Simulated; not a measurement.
**TlBiS2: response to strain**

Base system: TlBiS2 (space group R-3m, No. 166; a = 4.0847 Å, c = 21.7036 Å (hexagonal axes)). Axes: x lies along a and z along c of the hexagonal cell.

Strains are applied to the cell and any free atomic positions relax; under biaxial strain the out-of-plane vector relaxes too; under stress the whole cell relaxes.

The values are results of PBEsol (PAW, spin-orbit coupling left out), not measurements.

Notes on the quantities. energy relative to the base: free energy F.

```csv
change,band gap,energy relative to the base,volume per atom
base,0.16 eV,0 meV/atom,26.13 Å³
"biaxial strain +0.98 %, plane normal [001], relaxed out of plane",0.11 eV,+1.2 meV/atom,26.36 Å³
"biaxial strain +3.87 %, plane normal [001], relaxed out of plane",zero,+17 meV/atom,26.95 Å³
isotropic strain +1.00 %,0.26 eV,+3.4 meV/atom,26.93 Å³
uniaxial strain ε_yy = −0.96 %,0.14 eV,+0.7 meV/atom,25.88 Å³
uniaxial strain ε_zz = +1.00 %,0.23 eV,+0.5 meV/atom,26.40 Å³
"uniaxial stress, 8 GPa compression along x",zero,+79 meV/atom,24.66 Å³
```

The mesh was chosen for an insulator and is coarse for the gapless case. With Bi and Tl present, leaving out spin-orbit coupling can change the band edges. Beyond what the load breaks, stability against distortions was not tested. All final runs are without spin polarisation. A zero or small gap of TlBiS2 can be the functional's error rather than a property of the material.
